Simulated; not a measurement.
Consider a periodic stack without vacuum, TiAl (1 0 1) on monoclinic HfO2 (1 0 0), half a monolayer of H at both interfaces (film strained to the substrate, faces as cut): substrate slab Hf12O24, film Ti8Al8H2, surface cells [[0, 1], [-1, 0]] and [[2, 0], [0, 1]], film strained by -5.3 and +5.2 %, faces O/O and AlTi/AlTi as cut (like faces can put a slab off its formula). Its start:

```yaml
crystal:
  lattice:
    - [5.35245, 0.00000, 0.01953]
    - [0.00000, 5.21201, -0.04931]
    - [0.54311, 1.48441, 25.38920]
  atoms:
    - { symbol: Hf, position: [0.31679, 0.43610, 0.15767] }
    - { symbol: Hf, position: [0.00157, 0.40471, 0.04906] }
    - { symbol: Hf, position: [0.50790, 0.94365, 0.04955] }
    - { symbol: Hf, position: [0.82003, 0.86358, 0.15869] }
    - { symbol: O, position: [0.50114, 0.73283, 0.11775] }
    - { symbol: O, position: [0.82898, 0.08026, 0.08607] }
    - { symbol: O, position: [0.32337, 0.24009, 0.08650] }
    - { symbol: O, position: [0.99613, 0.58309, 0.11826] }
    - { symbol: O, position: [0.55713, 0.15007, 0.19081] }
    - { symbol: O, position: [0.72690, 0.63323, 0.01326] }
    - { symbol: O, position: [0.23652, 0.71787, 0.02239] }
    - { symbol: O, position: [0.05706, 0.13793, 0.19133] }
    - { symbol: Hf, position: [0.13800, 0.39604, 0.35736] }
    - { symbol: Hf, position: [0.82644, 0.34381, 0.24817] }
    - { symbol: Hf, position: [0.32664, 0.92082, 0.24821] }
    - { symbol: Hf, position: [0.63891, 0.81919, 0.35752] }
    - { symbol: O, position: [0.31962, 0.69364, 0.31606] }
    - { symbol: O, position: [0.64767, 0.04382, 0.28760] }
    - { symbol: O, position: [0.14789, 0.20328, 0.28767] }
    - { symbol: O, position: [0.81954, 0.54130, 0.31571] }
    - { symbol: O, position: [0.37518, 0.10541, 0.39065] }
    - { symbol: O, position: [0.58869, 0.63232, 0.21261] }
    - { symbol: O, position: [0.08998, 0.64683, 0.21244] }
    - { symbol: O, position: [0.87367, 0.09647, 0.39139] }
    - { symbol: Hf, position: [0.96324, 0.32875, 0.55541] }
    - { symbol: Hf, position: [0.64533, 0.30068, 0.44776] }
    - { symbol: Hf, position: [0.14684, 0.87312, 0.44691] }
    - { symbol: Hf, position: [0.45190, 0.78900, 0.55667] }
    - { symbol: O, position: [0.13542, 0.64900, 0.51625] }
    - { symbol: O, position: [0.47108, 0.99478, 0.48520] }
    - { symbol: O, position: [0.97348, 0.16271, 0.48524] }
    - { symbol: O, position: [0.63667, 0.48726, 0.51933] }
    - { symbol: O, position: [0.22573, 0.08255, 0.58306] }
    - { symbol: O, position: [0.40661, 0.58594, 0.41251] }
    - { symbol: O, position: [0.90494, 0.60397, 0.41216] }
    - { symbol: O, position: [0.72632, 0.02217, 0.58246] }
    - { symbol: Ti, position: [0.45365, 0.52376, 0.67287] }
    - { symbol: Ti, position: [0.95762, 0.53780, 0.66936] }
    - { symbol: Al, position: [0.20734, 0.03926, 0.66270] }
    - { symbol: Al, position: [0.70600, 0.03572, 0.65986] }
    - { symbol: Ti, position: [0.43711, 0.21617, 0.75933] }
    - { symbol: Ti, position: [0.93673, 0.22738, 0.75480] }
    - { symbol: Al, position: [0.18837, 0.72603, 0.75901] }
    - { symbol: Al, position: [0.68749, 0.72675, 0.75858] }
    - { symbol: Ti, position: [0.42263, 0.90085, 0.85282] }
    - { symbol: Ti, position: [0.92323, 0.92389, 0.84643] }
    - { symbol: Al, position: [0.17575, 0.41423, 0.85006] }
    - { symbol: Al, position: [0.67328, 0.41664, 0.85025] }
    - { symbol: Ti, position: [0.42200, 0.60901, 0.95392] }
    - { symbol: Ti, position: [0.91203, 0.63233, 0.93854] }
    - { symbol: Al, position: [0.16719, 0.11011, 0.93728] }
    - { symbol: Al, position: [0.66621, 0.12168, 0.93680] }
    - { symbol: H, position: [0.23666, 0.57110, 0.60867] }
    - { symbol: H, position: [0.13459, 0.35301, 0.97645] }
```

The start was prepared with a machine-learned potential, and the result is one local minimum, with the in-plane cell held and forces under 0.04 eV/Å; the film can end far from its bulk form.

Method: PBE (plane waves to 420 eV, PAW). Scalar-relativistic, without spin–orbit coupling; the runs are not spin-polarised; PBE gaps are too small against experiment. Its k-point mesh 5×5×1, Fermi–Dirac width 0.05 eV.

**Question.** Predict the relaxed interface: its period, the gaps between outermost planes (H counted with the film) and the most numerous kinds of contact across the interfaces (not all kinds, Al–O among those left out).

**Answer.** 
- period: 25.34 Å
- gaps between the outermost planes at the two interfaces: 0.82 and 0.31 Å
- Al–Hf contacts across the interfaces within 1.22 times the sum of covalent radii: 8, mean 3.22 Å
- Hf–Ti contacts across the interfaces within 1.22 times the sum of covalent radii: 7, mean 3.47 Å
- O–Ti contacts across the interfaces within 1.22 times the sum of covalent radii: 4, mean 2.21 Å
- H–Hf contacts across the interfaces within 1.22 times the sum of covalent radii: 3, mean 2.24 Å
